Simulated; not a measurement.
Response to strain in CsPbCl3

Consider CsPbCl₃ in the cubic perovskite structure (space group Pm-3m, No. 221; a = 5.736 Å). Axes: x, y, z lie along the cube axes.

Strains are applied to the cell and any free atomic positions relax; under biaxial strain the out-of-plane vector relaxes too.

Computed with PBE (PAW; 420 eV plane waves; spin-orbit coupling left out).

```csv
"biaxial strain, plane normal [001], relaxed out of plane (%)",out-of-plane strain (%)
-3,1.08
-2.4,0.85
-1.8,0.63
-1.2,0.41
-0.6,?
0,0.00
```

Task: Fit ε⊥ = −νε + γε² (strains in %) to the rows shown and predict the withheld row.

Result: Least squares on the printed values gives ν = 0.33 (the biaxial Poisson response) and γ = 0.009 (largest residual 0.00 %); this predicts 0.20 %, and the run gives 0.20 %, in agreement.

Stability against distortions was not tested. Many cubic perovskites are stable only at high temperature; tilts and polar distortions were not tested. This is not the structure that CsPbCl3 has at room temperature and ambient pressure.
